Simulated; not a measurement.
A computed series for InP: response to strain

The reference is InP in the zinc blende structure (space group F-43m, No. 216; a = 5.960 Å). Axes: x, y, z lie along the cube axes.

Strains are applied to the cell and any free atomic positions relax; under biaxial strain the out-of-plane vector relaxes too.

All numbers come from Kohn–Sham DFT with the PBE functional, run with PAW and 420 eV plane waves, no spin-orbit coupling, earlier PAW set.

Notes on the quantities. pressure: mean of the normal stresses, compression positive; energy relative to the base: free energy F.

| change | pressure | energy relative to the base | electron mass | band gap |
|---|---|---|---|---|
| base | 0.00 GPa | 0 meV/atom | 0.037 mₑ (at Γ) | 0.44 eV |
| biaxial strain −2.22 %, plane normal [001], relaxed out of plane | 1.34 GPa | +7.2 meV/atom | 0.052 mₑ out of plane, 0.040 mₑ in plane (at Γ) | 0.48 eV |
| biaxial strain −1.22 %, plane normal [001], relaxed out of plane | 0.71 GPa | +2.1 meV/atom | 0.046 mₑ out of plane, 0.039 mₑ in plane (at Γ) | 0.46 eV |
| biaxial strain −1.70 %, plane normal [111], relaxed out of plane | 1.55 GPa | +6.3 meV/atom | 0.047 mₑ along k, 0.045 mₑ across (at Γ) | 0.50 eV |
| isotropic strain −4.11 % | 10.04 GPa | +87 meV/atom | 0.084 mₑ (at Γ) | 1.12 eV |
| isotropic strain −2.32 % | 4.94 GPa | +26 meV/atom | 0.064 mₑ (at Γ) | 0.82 eV |
| isotropic strain +0.69 % | -1.17 GPa | +2.1 meV/atom | 0.028 mₑ (at Γ) | 0.33 eV |
| uniaxial strain ε_xx = +1.56 % | -0.89 GPa | +1.7 meV/atom | 0.033 mₑ along x, 0.029 mₑ across (at Γ) | 0.33 eV |
| uniaxial strain ε_yy = +4.13 % | -2.21 GPa | +12 meV/atom | – | 0.15 eV |
| tensor shear ε_xy = −1.59 % | 0.01 GPa | +3.5 meV/atom | – | 0.33 eV |

Masses are band curvatures over ±0.01 Å⁻¹ around the edge. Along k means along the line from Γ to the band edge. Stability against distortions was not tested. A zero or small gap of InP under uniaxial strain ε_yy = +4.13 % can be the functional's error rather than a property of the material.
